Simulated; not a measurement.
Where the default PAW files enter, the runs use the earlier of the program's two default sets.

By LDA and PBEsol, the system below comes out a metal.

Given:

```
Hf
1.0
    3.19238     0.00000     0.00000
   -1.59619     2.76468     0.00000
    0.00000     0.00000     5.04504
Hf
2
Direct
  0.33333   0.66667   0.25000
  0.66667   0.33333   0.75000
```

Space group of this cell: P6_3/mmc, hcp (Mg type). The cell is taken as given; by PBEsol its mean pressure is -3.2 GPa.

G/A is the ballistic conductance per cross-section area of the perfect crystal, without scattering. The current runs along the normal of the first two printed vectors, the (001) plane. All runs by the program, plane waves and PAW, without spin-orbit coupling; the base is PBEsol.

| run | mean pressure (GPa) | G/A, both spins (10¹⁵ S/m²) |
|---|---|---|
| base | -3.2 | 0.60 |
| all lengths scaled by 0.98 | 3.7 | ? |
| all lengths scaled by 1.02 | -8.7 | 0.56 |
| lda in place of pbesol | -7.2 | 0.60 |
| lengths across the current scaled by 0.98, ions clamped | 1.1 | ? |
| lengths across the current scaled by 1.02, ions clamped | -6.9 | 0.58 |
| lengths along the current scaled by 0.97, ions clamped | 0.2 | 0.61 |
| lengths along the current scaled by 1.03, ions clamped | -6.1 | 0.60 |

### Question
Fill in the missing entries.

### Answer

- all lengths scaled by 0.98, G/A, both spins (10¹⁵ S/m²): 0.64
- lengths across the current scaled by 0.98, ions clamped, G/A, both spins (10¹⁵ S/m²): 0.62
